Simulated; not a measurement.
Band offset of SrTiO3/BaTiO3 (001) on BaTiO3 by the potential line-up, from a (001) superlattice of 4 unit cells of SrTiO3 and 4 of BaTiO3 (both in the cubic perovskite type), in-plane lattice that of BaTiO3; the first cation plane of BaTiO3 is replaced by that of SrTiO3, so both interfaces are alike; the cell holds Sr5O24Ti8Ba3 (BaTiO3 held in this type, which need not be the stable form; untilted and non-polar, as the cell's symmetry holds it, where a distortion can lie lower). Offsets are the edge of BaTiO3 less that of SrTiO3.

Methods: PBE (plane waves to 420 eV, PAW); HSE06 (plane waves to 420 eV, PAW); HSE06 with spin-orbit coupling (plane waves to 420 eV, PAW). Geometries and values that name no level are of the first. Values not marked SOC have no spin–orbit coupling; the runs are not spin-polarised; PBE gaps are too small against experiment. Its k-point mesh 6×6×1, Fermi–Dirac width 0.01 eV. HSE06 ran on meshes of its own (4×4×1, 5×5×5, 4×4×4); its edges and gaps are taken over the mesh and over extra points off it, mostly where PBE has its edges.

| quantity (eV) | SrTiO3 | BaTiO3 |
|---|---|---|
| valence edge over the bulk's mean potential (HSE06) | 4.557 | 3.544 |
| conduction edge over the same (HSE06) | 7.723 | 6.709 |

In the superlattice the mean electrostatic potential energy in BaTiO3 lies +0.916 eV against that in SrTiO3 (PBE).

Work out the offsets and the type of alignment.

Valence: 3.544 − (4.557) + (+0.916) = -0.10 eV. Conduction: 6.709 − (7.723) + (+0.916) = -0.10 eV. The junction is type II (staggered).
